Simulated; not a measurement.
The reference is MoSi2 (space group I4/mmm, No. 139; a = 3.217 Å, c = 7.875 Å; relaxed with 0.1 eV smearing). Axes: x, y, z lie along a, b, c of the conventional cell.

Computed with PBE (PAW; 420 eV plane waves; no spin-orbit coupling).

Base values:

| Quantity | Value |
|---|---|
| Shortest interatomic distance (Si–Si) | 2.597 Å |

Now apply this change: compressive biaxial strain of 1.00 % in the plane normal to [001], as in epitaxy on a mismatched substrate; the out-of-plane cell vector and the atoms relax.

Task: How does this affect the in-plane stress, out-of-plane strain and shortest interatomic distance?

Result: The mean in-plane stress (compression positive) is +4.9 GPa; the out-of-plane strain comes out as +0.38 %; the shortest interatomic distance goes up by 0.0053 Å (2.597 Å → 2.603 Å). The shortest pair changes from Si–Si, which lengthens along [001], to Mo–Si, which shortens from 2.619 Å to 2.603 Å.

Stability against distortions was not tested. The final runs are not spin-polarised.
